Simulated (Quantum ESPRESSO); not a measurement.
Short convergence ladders for Rh (Fm-3m, 1 atom in the cell)

```
CELL_PARAMETERS angstrom
      0.00000     1.90950     1.90950
      1.90950     0.00000     1.90950
      1.90950     1.90950     0.00000
ATOMIC_POSITIONS crystal
  Rh 0.00000 0.00000 0.00000
```

Base method: PBE, PSlibrary ultrasoft (PBE) pseudopotentials (plane waves; Quantum ESPRESSO 7.5).

Base settings: ecutwfc = 60 Ry; ecutrho = 420 Ry; occupations = smearing; smearing = fermi-dirac; degauss = 0.0073499 Ry; potentials = {Rh: Rh.pbe-spn-rrkjus_psl.1.0.0.UPF}; K_POINTS = automatic 15 15 15 0 0 0; conv_thr = 1e-10 Ry.

The count of work is k-points × plane waves × bands × iterations; it is no time. 

**The width of Gaussian smearing**

In this ladder: smearing = gaussian; K_POINTS = automatic 24 24 24 0 0 0.

Narrow widths need finer meshes than wide ones, so the last steps can hold mesh noise.

Only quantities that move along the ladder and can be compared are tabulated; pressure is left out, as mesh noise can rule it at narrow widths, and forces are zero by symmetry.

| degauss | free energy less the last step's (meV/atom) | energy extrapolated to zero width less the last step's (meV/atom) |
|---|---|---|
| 0.073499 Ry | -345.87 | -11.47 |
| 0.036749 Ry | -85.33 | 3.08 |
| 0.02205 Ry | -28.83 | 1.72 |
| 0.0147 Ry | -11.76 | 0.98 |
| 0.0073499 Ry | -2.09 | 0.24 |
| 0.0036749 Ry | 0.00 | 0.00 |

Widest degauss that holds the energy extrapolated to zero width within 0.5 meV/atom of the last step, with all finer ones: 0.0073499 Ry; the step before is off by 0.98 meV/atom.

Widest degauss that holds the free energy within 5 meV/atom of the last step, with all finer ones: 0.0073499 Ry; the step before is off by 12 meV/atom.

The extrapolation to zero width removes most of the smearing's effect on the energy.

**The width of cold smearing**

In this ladder: smearing = marzari-vanderbilt; K_POINTS = automatic 24 24 24 0 0 0.

Narrow widths need finer meshes than wide ones, so the last steps can hold mesh noise.

Only quantities that move along the ladder and can be compared are tabulated; pressure is left out, as mesh noise can rule it at narrow widths, and forces are zero by symmetry.

| degauss | free energy less the last step's (meV/atom) |
|---|---|
| 0.073499 Ry | -2.57 |
| 0.036749 Ry | -2.97 |
| 0.02205 Ry | -0.27 |
| 0.0147 Ry | 0.48 |
| 0.0073499 Ry | 0.20 |
| 0.0036749 Ry | 0.00 |

Widest degauss that holds the free energy within 1 meV/atom of the last step, with all finer ones: 0.02205 Ry; the step before is off by 3.0 meV/atom.

**The number of bands**

The mesh stays at the base's, so the ladder's end is converged at best in this setting alone.

Only quantities that move along the ladder and can be compared are tabulated.

| nbnd | free energy less the last step's (meV/atom) | pressure (GPa) | count of work / last |
|---|---|---|---|
| 9 | 172.56 | 4.94 | 0.29 |
| 10 | 0.00 | 1.85 | 0.28 |
| 11 | 0.00 | 1.84 | 0.31 |
| 12 | 0.00 | 1.84 | 0.29 |
| 13 | 0.00 | 1.84 | 0.32 |
| 15 | 0.00 | 1.85 | 0.37 |
| 19 | 0.00 | 1.85 | 0.46 |
| 25 | 0.00 | 1.84 | 0.71 |
| 41 | 0.00 | 1.84 | 1.0 |

Coarsest nbnd that holds the free energy within 2 meV/atom of the last step, with all finer ones: 10, at 0.28 of the last step's count of work; the step before is off by 170 meV/atom.

Coarsest nbnd that holds the pressure within 0.05 GPa of the last step, with all finer ones: 10, at 0.28 of the last step's count of work; the step before is off by 3.1 GPa.

On the base run: the starting cell has typed, rounded lattice constants, without a prior relaxation at this level. Its lattice was rescaled by up to half a per cent. Spin polarisation is off.

Left out of this page: 4 runs of the series outside the window shown, repeating another row's setting, or not comparable.
